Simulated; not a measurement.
**ZnS: S on a Zn site (antisite)**

Start from a 24-atom supercell of ZnS in the zinc blende structure (space group F-43m, No. 216; a = 5.357 Å) at its relaxed geometry.

One thing is altered: one Zn atom is replaced by S, atoms relaxed at fixed cell, starting from a slightly rattled geometry.

All numbers come from PBEsol (PAW, no spin-orbit coupling). Γ-centred 4×3×4 mesh, Fermi–Dirac width 0.01 eV.

The pressure goes from zero to 1.3 GPa and the gap of the supercell drops by 0.90 eV, from 2.09 eV to 1.19 eV. The total moment of the cell comes out as 0.0 μB and the largest displacement of a host atom from its site in the perfect cell amounts to 0.19 Å. The shift of the substituted atom off its lattice site is 0.81 Å.

Final structure:

```xyz
24
Lattice="0.0000 5.3567 5.3567 5.3567 -5.3567 5.3567 5.3567 5.3567 0.0000" Properties=species:S:1:pos:R:3 pbc="T T T"
S      4.0520     3.9519     4.0529
S      1.4075     1.3070     4.0529
S      6.6570     4.0586     6.6536
S      4.0661     1.2921     6.7213
S      9.2856     3.9184     9.2870
S      6.7910     1.4291     9.2884
S      4.0541     6.6615     6.7664
S      1.3876     3.9719     6.7463
S      6.7244     1.2911     4.0660
S      4.0675    -1.3642     4.0664
S      9.2926     1.4240     6.7851
S      6.7259    -1.3676     6.7281
S     -0.4249     0.4297    -0.4349
Zn     2.7358     2.6232     0.1202
Zn     2.6901    -0.0944     2.6918
Zn     5.4544     2.6689     2.6918
Zn     5.3863    -0.0265     5.3848
Zn     7.9931     2.7223     5.3443
Zn     0.1148     2.6230     2.7340
Zn     2.7358     5.2444     2.7341
Zn     2.6892     2.6701     5.4546
Zn     5.3270     5.3889     5.3262
Zn     5.3441     2.7245     7.9896
Zn     7.9925     5.3686     7.9913
```

In so small a cell the defect repeats every few ångströms: this is an ordered compound, not a dilute defect. Starting moments died away, wholly or in part, for S on a Zn site (antisite); another magnetic solution may exist. The defect cell was run with spin polarisation allowed and ends non-magnetic.
